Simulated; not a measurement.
The starting structures come from a database of crystals and need not be the phases stable at ambient conditions.

The first run of each system starts from parallel moments on all its atoms from V to Ni; any other order comes from its own run or couplings.

## NiBr2: site moments by several functionals

Consider the following.

```
NiBr2
1.0
    1.82002     1.05079     6.05907
   -1.82002     1.05079     6.05907
    0.00000    -2.10158     6.05907
Ni Br
1 2
Direct
  0.00000   0.00000   0.00000
  0.25598   0.25598   0.25598
  0.74402   0.74402   0.74402
```

The cell was relaxed by PBE-D3(BJ), with U where the level has one.

All runs by the program (plane waves, PAW, no spin-orbit coupling). Each level starts from the same collinear signs and may move once to an order that its couplings favour. T is the Tyablikov value of a classical Heisenberg model on couplings at constrained moments; it is listed only where the order reached is stable and of the measured type (ferro-, ferri- or compensated antiferromagnetic; the pattern itself was not checked), and not for crystals whose measured order is non-collinear or of long period. A U of 3.0 eV on halides and chalcogenides is a pick.

At all four levels the computed couplings make the ferromagnetic state unstable against a spin spiral, so it is not the ground state. The costs are not at equal settings: LDA's couplings took a 12×12×12 k-mesh against 8×8×8 for the others, and PBE+U took harder PAW sets with a cutoff of 920 eV against 420 eV.

```csv
level,"largest site moment (μB, in a sphere of 0.41 times the shortest bond)",state reached,T (K),rough cost of the first couplings against PBE (one kind of shared host)
LDA,1.34,"ferromagnetic, with a gap",not comparable,about 6 times
PBE,(withheld),"ferromagnetic, with a gap",not comparable,1
PBE+U (Ni 3.0 eV),(withheld),"ferromagnetic, with a gap",not comparable,about 7 times
PBEsol,1.38,"ferromagnetic, with a gap",not comparable,within a factor of 2
```

Task: Complete the blanks.

Result: 
- PBE, largest site moment (μB, in a sphere of 0.41 times the shortest bond): 1.40
- PBE+U (Ni 3.0 eV), largest site moment (μB, in a sphere of 0.41 times the shortest bond): 1.51

Task: What is the measured Néel temperature, and why is no computed one set against it?

Result: Measured: 52 K (measured; Michael McGuire, Crystals (2017), arXiv:1704.08225). Just below it, NiBr2 is a collinear antiferromagnet of ferromagnetic layers, and at lower temperature it turns helical. The runs here held a ferromagnetic state that their own couplings make unstable, so they give no ordering temperature to compare.

The program is a quantum-chemistry and plane-wave code.
